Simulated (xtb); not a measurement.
xtb 6.7.1, GFN2-xTB: Zr(OiPr)3(NMe2) (CC(C)[O][Zr]([O]C(C)C)([O]C(C)C)[N](C)C), 43 atoms. The geometry is a generated start, not checked to be a minimum at this level.

```json
{
  "run_flags": "--grad",
  "method": "GFN2-xTB",
  "--acc": "1 (default)",
  "--etemp (K)": "300 (default)",
  "basis_functions": "97",
  "valence_electrons": "98"
}
```

Charge 0 and multiplicity 1 are set for this test and not shown to be the ground state.

One run each on 1 thread. Values of broydamp tried: 0.02, 0.05, 0.1, 0.2, 0.4 (default), 0.6, 0.8, 1.

Problem. Predict the course of the SCC iterations along this series.

Solution. Fewest SCC iterations, within one of each other: 0.4 (default) with 12, 0.6 with 12, 0.8 with 13. The count rises to 20 at 0.02. All converge to one solution.

| broydamp | SCC iterations | end |
|---|---|---|
| 0.02 | 20 | same solution |
| 0.05 | 19 | same solution |
| 0.1 | 17 | same solution |
| 0.2 | 14 | same solution |
| 0.4 (default) | 12 | same solution |
| 0.6 | 12 | same solution |
| 0.8 | 13 | same solution |
| 1 | 14 | same solution |
